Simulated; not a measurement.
CH3 on the 1x1 (110) surface of bcc V, one in a 2x2 cell, energies for each (25.4 Å²). Energies are against CH4(g) − ½ H2(g), without zero-point or thermal terms; each row is named by its start.

Level of theory: PBE (plane waves to 420 eV, PAW).

Slab: 16 V atoms (20 atoms with CH3), 6.1 Å thick at the start under the adsorbate (thin: gaps and levels are the slab's own); k 6x6x1, smearing 0.1 eV, dipole-corrected; 8 atoms held, the rest relaxed; each run with such symmetry as its start has; spin only in the run from top V (the others, marked –, are without spin), no spin-orbit, no U, no dispersion correction.

A negative adsorption energy means that the adsorbate is more stable on the surface than in its reference. Starts that drift may end in the same place. Heights count from the host atoms within 0.3 Å of the top one.

| starting site | E_ads (eV) | height (Å) | nearest host atom (Å) | bonded to | Δ work function (eV) | lateral drift (Å) | moment (μB) |
|---|---|---|---|---|---|---|---|
| top V | -0.21 | 1.68 | V 2.28 | 3 V | -1.10 | 1.6 | 0.0 |
| hollow V-V-V | -0.21 | 1.68 | V 2.28 | 3 V | -1.10 | 0.0 | – |
| bridge V-V (span 2.6 Å) | -0.21 | 1.68 | V 2.28 | 3 V | -1.10 | 0.9 | – |
| bridge V-V (span 3.0 Å) | -0.21 | 1.68 | V 2.28 | 3 V | -1.10 | 0.5 | – |
